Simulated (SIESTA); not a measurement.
A self-consistent single point of the (111) slab of Rh (cut from a parent of space group no. 225; 9 atoms in the cell) with SIESTA.

Level of theory: GGA PBE, numerical atomic orbitals TZP, PseudoDojo PBE standard norm-conserving potentials (rewritten from UPF to PSML) (SIESTA 5.4.2).

The change in words: 9 atoms deep slab. Reference geometry:
```yaml
crystal:
  lattice:
    - [2.70044, 0.00000, 0.00000]
    - [1.35022, 2.33865, 0.00000]
    - [0.00000, 0.00000, 18.40981]
  atoms:
    - { symbol: Rh, position: [0.33333, 0.33333, 0.38023] }
    - { symbol: Rh, position: [0.66667, 0.66667, 0.50000] }
    - { symbol: Rh, position: [0.00000, 0.00000, 0.61977] }
```

Reference input (self-consistent single point, DFT, GGA PBE, numerical atomic orbitals TZP, PseudoDojo PBE standard norm-conserving potentials (rewritten from UPF to PSML)): XC.functional = GGA; XC.authors = PBE; potentials = PseudoDojo PBE standard; PAO.BasisSize = TZP; PAO.EnergyShift = 0.005 Ry; MeshCutoff = 300 Ry; kgrid.MonkhorstPack = 6 6 1; OccupationFunction = FD; ElectronicTemperature = 0.1 eV; MaxSCFIterations = 150; SCF.Mixer.Method = Broyden; SCF.Mixer.Weight = 0.25. This run's input differs from it in these lines:

```diff
@@ -4,3 +4,3 @@
 
-NumberOfAtoms                3
+NumberOfAtoms                9
 NumberOfSpecies              1
@@ -13,3 +13,3 @@
      2.551546008    4.419408001    0.000000000
-     0.000000000    0.000000000   34.789498906
+     0.000000000    0.000000000   59.789379339
 %endblock LatticeVectors
@@ -17,5 +17,11 @@
 %block AtomicCoordinatesAndAtomicSpecies
-     2.551544086    1.473134527   13.228080748  1
-     5.103095827    2.946273474   17.394749453  1
-     0.000000000    0.000000000   21.561418158  1
+     2.551544086    1.473134527   13.228101232  1
+     5.103095827    2.946273474   17.394703499  1
+     0.000000000    0.000000000   21.561365556  1
+     2.551544086    1.473134527   25.728027613  1
+     5.103095827    2.946273474   29.894689669  1
+     0.000000000    0.000000000   34.061351726  1
+     2.551544086    1.473134527   38.228013783  1
+     5.103095827    2.946273474   42.394675839  1
+     0.000000000    0.000000000   46.561278107  1
 %endblock AtomicCoordinatesAndAtomicSpecies
```

Log, with long lists cut:

```
        iscf     Eharris(eV)        E_KS(eV)     FreeEng(eV)     dDmax    Ef(eV) dHmax(eV)
   scf:    1   -28578.201457   -28688.970143   -28689.412486  1.888173 -2.432109 38.561878
   scf:    2    -8836.623818   -22236.720095   -22236.863708  1.733991 -4.806018771.923116
   scf:    3   -22786.551233   -28006.772906   -28007.142027  1.738606 -4.195355283.707600
   scf:    4   -28523.994504   -28570.837890   -28571.268270  0.735043 -3.928271 82.243042
   scf:    5   -28512.949827   -28653.507475   -28653.947900  0.463057 -4.230252 44.882544
   [... 112 lines left out ...]
   [... lines left out ...]
   scf:  126   -24337.583846   -27551.092880   -27551.326984  1.927796 -3.413248329.817891
   scf:  127   -27784.331703   -28455.005159   -28455.397709  1.807059 -4.161851126.208911
   [... 19 lines left out ...]
   scf:  147   -21072.874964   -26445.068527   -26445.280484  1.803075 -1.996691493.366346
   scf:  148   -21475.783994   -26620.201139   -26620.409254  2.280778 -3.113405429.559356
   scf:  149   -25417.049990   -27532.303158   -27532.512301  2.171948 -4.829473229.474010
   scf:  150   -26043.831063   -28005.535162   -28005.875971  2.071762 -4.468527242.827606
SCF_NOT_CONV: SCF did not converge in maximum number of steps (required).
SCF_NOT_CONV: SCF did not converge in maximum number of steps (required).
Geom step, scf iteration, dDmax, dHmax:    0   150      2.071762    17.847500
Geom step, scf iteration, dDmax, dHmax:    0   150      2.071762    17.847500

ABNORMAL_TERMINATION
ABNORMAL_TERMINATION
Stopping Program from Node:    0
Stopping Program from Node:    0
```

The run ended unconverged after 150 iterations. 

The starting cell has typed, rounded lattice constants, without a prior relaxation at this level. The slab is cut from that crystal, and its faces are unrelaxed. Its lattice was rescaled by up to half a per cent. Values carry the incompleteness of an atom-centred basis.

Cost on one core of a shared machine: roughly 20 min.
